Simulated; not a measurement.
## Nearest-neighbour hop of the Ti vacancy in rock-salt TiN, neutral cell

Defect migration in rock-salt TiN: Ti vacancy, neutral cell. Method: PBE, PAW (plane waves to 420 eV).

Settings: 64 host sites, the relaxed PBE lattice, a 2×2×2 k-point mesh shifted by half a step, smearing 0.10 eV, spin-restricted, no image-charge correction. Energies are static. Forms of the defect that were not tried may lie lower.

Barriers: single points on a 4×4×4 k-point mesh shifted by half a step at the bands' geometries (they differ from the bands' own by up to 0.25 eV, and are uncertain by about as much).

```json
[
 {"Route": "a nearby Ti atom hops onto the vacant site", "Start site over the lowest site run (eV)": "0.00", "Hop (Å)": "2.84", "Forward barrier (eV)": "3.74", "Backward barrier (eV)": "3.74", "Neighbours at the start": "2 N at 2.07, 2 N at 2.12, 2 N at 2.18 Å", "Neighbours at the saddle": "2 N at 1.85, 2 N at 2.09 Å", "Saddle order": "not checked, on a symmetry element", "Forward, on the band's own sampling (eV)": "3.48"}
]
```

Paths come from CI-NEB runs.  A band can be held on a symmetry element, so unchecked saddle points there may be too high.
